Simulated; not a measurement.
On MgO-rs (111, O face) the hole barrier is 0.96 eV under Cu (111) and 2.62 eV under TaN-e (100).

Plane-wave PAW runs of the program at PBE, 420 eV, without spin–orbit coupling and spin-polarised for magnetic metals alone: periodic stacks cut from bulk faces, the metal strained to the host, one local minimum each, barriers from the potential line-up.

Task: By thermionic emission alone, how do the saturation currents of the two p-type contacts compare at 300 K (kT = 25.85 meV)?

Result: J0 = A* T² exp(−φ/kT) with one A* for the host, so the ratio is exp[(2.62 − 0.96) / 0.02585] = exp(64.2), about 10^27.9 in favour of Cu. An error of 0.1 eV in either barrier moves this by a factor of about 50, and tunnelling and image lowering are left out.
